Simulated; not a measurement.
Model: Si(111) 1x1 surface, 6 top atoms, 3 bilayers, bottom bilayer H-capped and fixed, every top atom capped by Cl; cell 11.5 x 6.6 Å; about 7 Å thick over the host's atoms, 18 atoms held. Computed with PBE-D3(BJ) (plane waves to 420 eV, PAW). Sampling: 1x2x1 k points. Some slab states were started with spin and the others were run without it. Slab thickness, cell and mesh are as stated and are not converged limits. No zero-point or entropy terms are included. Each state was relaxed from one prepared geometry.

One SiCl3 a cell is brought to Si(111):Cl. Relaxed result near the molecule:

| atom | x (Å) | y (Å) | z (Å) |
|---|---|---|---|
| Si(d0) | 7.660 | 2.216 | 14.186 |
| Cl(d1) | 9.365 | 1.248 | 14.835 |
| Cl(d2) | 6.003 | 1.205 | 14.891 |
| Cl(d3) | 7.647 | 4.149 | 14.908 |

Problem. What is the adsorption energy against the free SiCl3 and the slab before, and how much of it is dispersion?

Solution. -0.39 eV (negative: bound); the D3 term gives -0.42 eV of it, the free SiCl3 being spin-polarised. Its closest contacts to the rest of the cell: Si(d0)...Cl(46) 3.43 Å, Si(d0)...Cl(31) 3.45 Å, Si(d0)...Cl(47) 3.45 Å.
